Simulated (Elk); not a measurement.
Elk run on Sc (P6_3/mmc, 4 atoms in the cell): self-consistent single point.

Level of theory: LDA (PW92), all-electron FP-LAPW, Elk's shipped species files, APW+lo basis with extra local orbitals in Elk 10.2.4.

```yaml
crystal:
  lattice:
    - [3.22198, 0.00000, 0.00000]
    - [-1.61099, 2.79031, 0.00000]
    - [0.00000, 0.00000, 10.36672]
  atoms:
    - { symbol: Sc, position: [0.00000, 0.00000, 0.00000] }
    - { symbol: Sc, position: [0.00000, 0.00000, 0.50000] }
    - { symbol: Sc, position: [0.33333, 0.66667, 0.25000] }
    - { symbol: Sc, position: [0.66667, 0.33333, 0.75000] }
```

Reference input (self-consistent single point, DFT, PBE, all-electron FP-LAPW, Elk's shipped species files, APW+lo basis with extra local orbitals): xctype = 20; rgkmax = 7.5; swidth = 0.00367493 Ha; ngridk = 8 8 3; gmaxvr = 16 1/bohr; nxlo = 2; lorbcnd = true; lmaxi = 2; maxscl = 100. This run's input differs from it in these lines:

```diff
@@ -2,5 +2,2 @@
   0
-
-xctype
-  20
```

Output (repeated stretches shortened):

```
│ Self-consistent loop started │
│ Loop number : 1 │
 total energy                :     -3050.55408180
│ Loop number : 2 │
 total energy                :     -3050.60562498
RMS change in Kohn-Sham potential (target) :   0.3157520616E-01 (  0.1000000000E-05)
Absolute change in total energy (target)   :   0.5154317808E-01 (  0.1000000000E-03)
│ Loop number : 3 │
 total energy                :     -3050.67093561
RMS change in Kohn-Sham potential (target) :   0.3002938389E-01 (  0.1000000000E-05)
Absolute change in total energy (target)   :   0.7819642469E-01 (  0.1000000000E-03)
│ Loop number : 4 │
   [... lines left out ...]
Absolute change in total energy (target)   :   0.1465737168E-02 (  0.1000000000E-03)
│ Loop number : 12 │
 total energy                :     -3050.05355575
RMS change in Kohn-Sham potential (target) :   0.4888890420E-06 (  0.1000000000E-05)
Absolute change in total energy (target)   :   0.2205532305E-03 (  0.1000000000E-03)
│ Loop number : 13 │
 total energy                :     -3050.05358916
RMS change in Kohn-Sham potential (target) :   0.1869019601E-06 (  0.1000000000E-05)
Absolute change in total energy (target)   :   0.2172251016E-04 (  0.1000000000E-03)
Convergence targets achieved

│ Loop number : 14 │

Energies :
 Fermi                       :     0.220897296946
 total energy                :     -3050.05359716

Density of states at Fermi energy :    195.9245156
 (states/Hartree/unit cell)

Estimated indirect band gap :   0.1147867605E-02
 from k-point     19 to k-point      4
Estimated direct band gap   :   0.1733813364E-02
 at k-point     19

Charges :
 core                        :    40.00000000
 valence                     :    44.00000000
 interstitial                :    7.348839608
 muffin-tins (core leakage)
  species :    1 (Sc)
   atom    1                 :    19.16367366     (  0.3417829575E-08)
   atom    2                 :    19.16367366     (  0.3417829575E-08)
   atom    3                 :    19.16190653     (  0.3383792802E-08)
   atom    4                 :    19.16190653     (  0.3383792802E-08)
 total in muffin-tins        :    76.65116039
 total calculated charge     :    84.02319319
 total charge                :    84.00000000
 error                       :   0.2319319097E-01

│ Self-consistent loop stopped │
```

The run converged in 14 iterations. The count includes the last loop, which Elk runs after its targets are met. 

The starting cell was generated: these elements placed on a structure prototype, without a prior relaxation; it need not be a known phase or ordering of this composition. Its lattice was rescaled by a random factor within 2.5 % of one. Values depend on the basis (sphere radii, cutoffs, local orbitals), which need not be converged. The log's line on a gap gives a spacing of levels on this mesh, which the program prints for metals too.
